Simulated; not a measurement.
zinc blende ZnS, (110) cell, strained to BeSe (held in plane at the lattice of BeSe): strain -4.88 and -4.88 % in plane, +4.01 % along the normal after relaxing.

```
CELL_PARAMETERS angstrom
      3.66152     0.00000     0.00000
      0.00000     5.17795     0.00000
      0.00000     0.00000     4.00358
ATOMIC_POSITIONS crystal
  Zn 0.00000 0.99073 0.00000
  S  0.50000 0.25927 0.00000
  Zn 0.50000 0.49073 0.50000
  S  0.00000 0.75927 0.50000
```

Values marked by level come from PBE (plane waves to 420 eV, PAW); r2SCAN (plane waves to 500 eV, PAW); PBE with spin-orbit coupling (plane waves to 420 eV, PAW); HSE06 (plane waves to 420 eV, PAW). Geometries and values that name no level are of the first. Values not marked SOC have no spin–orbit coupling; PBE gaps are too small against experiment. Its k-point mesh 9×6×8, Fermi–Dirac width 0.01 eV. HSE06 ran on meshes of its own (6×4×5); its edges and gaps are taken over the mesh and over extra points off it, mostly where PBE has its edges.

All levels ran on one geometry.

```json
[
 {"level": "PBE", "mesh": "9×6×8", "gap (eV)": "1.95", "valence edge over the mean potential (eV)": "2.98", "conduction edge (eV)": "4.93"},
 {"level": "r2SCAN", "mesh": "9×6×8", "gap (eV)": "2.49", "valence edge over the mean potential (eV)": "2.71", "conduction edge (eV)": "5.21"},
 {"level": "HSE06", "mesh": "6×4×5", "gap (eV)": "3.15", "valence edge over the mean potential (eV)": "2.25", "conduction edge (eV)": "5.41"},
 {"level": "PBE+SOC", "mesh": "9×6×8", "gap (eV)": "1.95", "valence edge over the mean potential (eV)": "2.98", "conduction edge (eV)": "4.93"}
]
```
